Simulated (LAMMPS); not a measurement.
Simulation of Si (diamond structure), 1728 atoms, at 200 K and 0 GPa, heated as the crystal.

Method: classical MD, pair style tersoff/mod/c, file Si.tersoff.modc (LAMMPS).

Starting crystal:

```cif
data_Si8
_chemical_formula_sum 'Si8'
_space_group_name_H-M_alt 'Fd-3m :1'
_space_group_IT_number 227
_space_group_name_Hall 'F 4d 2 3 -1d'
_cell_length_a 5.43100
_cell_length_b 5.43100
_cell_length_c 5.43100
_cell_angle_alpha 90.000
_cell_angle_beta 90.000
_cell_angle_gamma 90.000
loop_
_atom_site_label
_atom_site_type_symbol
_atom_site_symmetry_multiplicity
_atom_site_Wyckoff_symbol
_atom_site_fract_x
_atom_site_fract_y
_atom_site_fract_z
_atom_site_occupancy
Si1 Si 8 b 0.50000 0.50000 0.50000 1
```

### Question
Give the state found, the most common Si-Si-Si angle, the first peak of g(r) as this potential yields it.

### Answer
state found: crystal; no diffusion seen in 30 ps; most common Si-Si-Si angle: in the 3° bin centred on 109.5° (mean of all 109°); first peak of g(r): 2.35 Å, height 11.0.
